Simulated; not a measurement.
Consider this model of amorphous silicon (Si₇₂).

```yaml
crystal:
  lattice:
    - [11.37410, 0.51330, -0.29697]
    - [0.51330, 11.56886, 0.12354]
    - [-0.29697, 0.12354, 10.95515]
  atoms:
    - { symbol: Si, position: [0.74064, 0.22460, 0.47703] }
    - { symbol: Si, position: [0.52774, 0.95027, 0.95493] }
    - { symbol: Si, position: [0.51761, 0.78148, 0.83526] }
    - { symbol: Si, position: [0.84732, 0.06573, 0.02566] }
    - { symbol: Si, position: [0.45453, 0.68151, 0.34871] }
    - { symbol: Si, position: [0.06781, 0.43929, 0.00531] }
    - { symbol: Si, position: [0.71765, 0.57149, 0.07777] }
    - { symbol: Si, position: [0.88211, 0.95007, 0.53913] }
    - { symbol: Si, position: [0.13099, 0.46648, 0.36904] }
    - { symbol: Si, position: [0.57298, 0.84960, 0.64386] }
    - { symbol: Si, position: [0.85905, 0.76887, 0.83007] }
    - { symbol: Si, position: [0.40231, 0.45763, 0.77986] }
    - { symbol: Si, position: [0.88931, 0.25625, 0.34156] }
    - { symbol: Si, position: [0.42791, 0.05831, 0.37707] }
    - { symbol: Si, position: [0.69478, 0.02860, 0.87658] }
    - { symbol: Si, position: [0.87408, 0.59459, 0.22338] }
    - { symbol: Si, position: [0.18765, 0.77995, 0.78562] }
    - { symbol: Si, position: [0.39260, 0.27593, 0.46324] }
    - { symbol: Si, position: [0.54208, 0.65633, 0.15784] }
    - { symbol: Si, position: [0.76121, 0.91952, 0.70726] }
    - { symbol: Si, position: [0.01694, 0.67243, 0.72831] }
    - { symbol: Si, position: [0.32064, 0.06925, 0.16125] }
    - { symbol: Si, position: [0.03896, 0.46964, 0.79048] }
    - { symbol: Si, position: [0.61702, 0.20802, 0.21016] }
    - { symbol: Si, position: [0.63216, 0.19991, 0.76793] }
    - { symbol: Si, position: [0.22864, 0.90102, 0.61318] }
    - { symbol: Si, position: [0.48180, 0.24666, 0.04313] }
    - { symbol: Si, position: [0.19657, 0.38235, 0.18318] }
    - { symbol: Si, position: [0.21579, 0.88508, 0.16113] }
    - { symbol: Si, position: [0.92569, 0.45179, 0.37949] }
    - { symbol: Si, position: [0.41143, 0.98737, 0.58317] }
    - { symbol: Si, position: [0.63820, 0.41332, 0.46389] }
    - { symbol: Si, position: [0.56572, 0.85814, 0.15036] }
    - { symbol: Si, position: [0.63764, 0.07160, 0.37448] }
    - { symbol: Si, position: [0.37041, 0.10542, 0.95658] }
    - { symbol: Si, position: [0.96313, 0.80440, 0.01149] }
    - { symbol: Si, position: [0.57311, 0.68050, 0.52372] }
    - { symbol: Si, position: [0.75054, 0.39096, 0.98724] }
    - { symbol: Si, position: [0.32397, 0.26290, 0.79573] }
    - { symbol: Si, position: [0.89237, 0.91514, 0.17522] }
    - { symbol: Si, position: [0.06778, 0.93733, 0.29724] }
    - { symbol: Si, position: [0.72566, 0.89574, 0.29339] }
    - { symbol: Si, position: [0.53323, 0.50269, 0.61966] }
    - { symbol: Si, position: [0.69845, 0.67327, 0.88468] }
    - { symbol: Si, position: [0.97172, 0.75702, 0.52929] }
    - { symbol: Si, position: [0.84745, 0.40346, 0.79885] }
    - { symbol: Si, position: [0.01799, 0.24710, 0.06149] }
    - { symbol: Si, position: [0.18744, 0.30109, 0.49131] }
    - { symbol: Si, position: [0.00841, 0.16192, 0.72999] }
    - { symbol: Si, position: [0.02786, 0.08748, 0.92844] }
    - { symbol: Si, position: [0.40677, 0.87889, 0.27806] }
    - { symbol: Si, position: [0.13030, 0.89957, 0.95766] }
    - { symbol: Si, position: [0.06038, 0.03162, 0.58573] }
    - { symbol: Si, position: [0.36200, 0.65474, 0.84678] }
    - { symbol: Si, position: [0.38513, 0.41173, 0.13197] }
    - { symbol: Si, position: [0.31653, 0.46847, 0.55915] }
    - { symbol: Si, position: [0.77574, 0.55358, 0.50476] }
    - { symbol: Si, position: [0.06124, 0.12712, 0.38891] }
    - { symbol: Si, position: [0.71451, 0.54889, 0.71517] }
    - { symbol: Si, position: [0.03042, 0.62179, 0.09947] }
    - { symbol: Si, position: [0.80701, 0.24079, 0.13502] }
    - { symbol: Si, position: [0.81901, 0.71878, 0.38336] }
    - { symbol: Si, position: [0.81255, 0.23669, 0.68282] }
    - { symbol: Si, position: [0.16089, 0.18954, 0.22011] }
    - { symbol: Si, position: [0.26292, 0.62268, 0.38972] }
    - { symbol: Si, position: [0.13576, 0.30767, 0.69849] }
    - { symbol: Si, position: [0.21523, 0.67631, 0.17712] }
    - { symbol: Si, position: [0.45293, 0.17634, 0.65253] }
    - { symbol: Si, position: [0.15166, 0.79452, 0.44986] }
    - { symbol: Si, position: [0.36935, 0.60523, 0.05678] }
    - { symbol: Si, position: [0.50889, 0.36103, 0.30916] }
    - { symbol: Si, position: [0.56949, 0.35199, 0.89360] }
```

Level of theory: PBE, scalar-relativistic without spin-orbit coupling (plane waves to 420 eV, PAW). Neutral PBE cell, which sets pressure and energy (the geometry was relaxed on one k-point): sampling: a 2×2×2 Γ-centred mesh; Fermi-Dirac width 0.05 eV; no spin polarisation.

It comes from a melt-quench run on a machine-learned potential (CHGNet), relaxed afterwards by DFT. The hot cell started wider than the set density and was brought back towards it in steps. It is the lowest in DFT energy of 2 quenches. It is a model cell: composition and starting density were chosen by hand, and all elements were melted together. No dispersion term was used. A short ab initio anneal came between quench and relaxation. Its density started from a set value of 2.34 and ended at 2.34 g/cm³. The simulated quench (nominally 58 K/ps over its main leg) is rapid and tends to freeze in more defects than a deposited or slowly cooled glass has. One small periodic cell is one sample of the glass; other quenches scatter about these values. The volume was held where the preparation left it and the shape relaxed.

Q: Give the pressure, the energy against reference phases and the spacing of the highest filled and lowest empty levels.

A: 
* **Pressure on a 2×2×2 Γ-centred mesh**: 0.28 GPa
* **Largest force and stress component on that mesh (the relaxation ran on one k-point at (1/4, 1/4, 1/4))**: 0.19 eV/Å and 0.5 GPa
* **Energy relative to silicon (lowest mix at this level among the phases computed, not always the ambient ones)**: 25.4 kJ/mol of atoms
* **Gap on a 2×2×2 Γ-centred mesh (PBE)**: within the smearing (under twice its width)

Q: At PBE and the zone centre, how localised are the states just below and above the Fermi level (participation number: the atoms over which a state spreads)?

A: The highest filled state is spread over 26.1 atoms' worth, largest on Si8, with weights by element (charge in smoothed Voronoi cells) Si 1.00. The lowest empty state is spread over 46.0 atoms' worth, largest on Si37, with weights by element (charge in smoothed Voronoi cells) Si 1.00.

The levels at the Fermi energy are partly filled. A closed spacing in one fast-quenched cell at PBE doesn't show the material to be a metal.

Neighbours within Si-Si 2.72 Å count as bonded.

A PBE run started with 1 μB on atoms that lack a bond or may hold spare charge lost its moments; other starts weren't tried.
